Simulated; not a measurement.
**Sensitivity of a calculation on CdI₂ (P6_3mc, 6 atoms in the cell) to its settings**

```yaml
crystal:
  lattice:
    - [4.31893, 0.00000, 0.00000]
    - [-2.15947, 3.74031, 0.00000]
    - [0.00000, 0.00000, 14.73055]
  atoms:
    - { symbol: Cd, position: [0.33333, 0.66667, 0.50004] }
    - { symbol: Cd, position: [0.66667, 0.33333, 0.00004] }
    - { symbol: I, position: [0.00000, 0.00000, 0.61789] }
    - { symbol: I, position: [0.00000, 0.00000, 0.11789] }
    - { symbol: I, position: [0.66667, 0.33333, 0.38208] }
    - { symbol: I, position: [0.33333, 0.66667, 0.88208] }
```

Base run A: PBE0, default PAW files made with PBE, self-consistent single point.

Its settings: basis.ecutwfc = 30.9 Ry; kpoints.mp_grid.grid = 4 4 1; hamiltonian.xc = pbe0; hamiltonian.pseudopotentials = {kind: paw} (the program's default PAW files); scf.occupations.method = gaussian; scf.occupations.width = 0.0037 Ry.

The starting cell comes from a database of computed structures (which also holds hypothetical and non-ambient phases and stackings), without a prior relaxation at this level. Its lattice was rescaled by a random factor within 2.5 % of one. Spin-orbit coupling is off. The program's pressure includes its estimate of the finite-basis (Pulay) stress.

ΔF is the free energy per atom less that of run A. A dash stands where there is no value to compare (another energy zero or no entropy term, no result, no spin, no clean gap, or a mesh too coarse for one). Total energies depend on the potentials, the functional and any Hubbard or dispersion term, so they are compared only between runs that share all of them.

Runs D sample the zone with one or two k-points, far too few for so small a cell.

Run A gave: pressure (GPa) -0.75; largest force (eV/Å) 0.245; gap on the mesh (eV) 3.965; k-points 4.

Runs:
- B: hamiltonian.xc: pbe0 → pbesol [PBEsol]
- C: hamiltonian.xc: pbe0 → hse06 [HSE06]
- D: kpoints.mp_grid.grid: 4 4 1 → 1 1 1; kpoints.mp_grid.shift: default → 0.5 0.5 0.5
- E: scf.convergence.dr2_threshold: default (1e-07 eV) → 1e-10 eV
- F: scf.mixing.preconditioner: default (the program chose none) → kerker; scf.mixing.q_tf: default → 1.5
- G: scf.mixing.algorithm: default (the program chose MSR1) → broyden; scf.mixing.beta: default → 0.5
- H: scf.mixing.algorithm: default (the program chose MSR1) → broyden; scf.mixing.ndim: default → 3

What does run D change against A?

The free energy falls by 629 meV/atom, the pressure goes from -0.75 to -3.58 GPa, the largest force goes from 0.245 to 0.769 eV/Å and the gap on the mesh goes from 3.965 to 4.809 eV.

What does run B change against A?

The pressure goes from -0.75 to -1.74 GPa, the largest force goes from 0.245 to 0.335 eV/Å and the gap on the mesh goes from 3.965 to 2.239 eV.

What does run C change against A?

The pressure hardly changes (-0.75 to -0.68 GPa), the largest force goes from 0.245 to 0.235 eV/Å and the gap on the mesh goes from 3.965 to 3.268 eV.

```tsv
run	ΔF (meV/atom)	pressure (GPa)	largest force (eV/Å)	gap on the mesh (eV)	k-points
A	0.00	-0.75	0.245	3.965	4
B	–	-1.74	0.335	2.239	4
C	–	-0.68	0.235	3.268	4
D	-629.5	-3.58	0.769	4.809	1
E	0.00	-0.75	0.245	3.965	4
F	0.00	-0.75	0.245	3.965	4
G	0.00	-0.75	0.245	3.965	4
H	0.00	-0.75	0.245	3.965	4
```

Keys are those of the program.
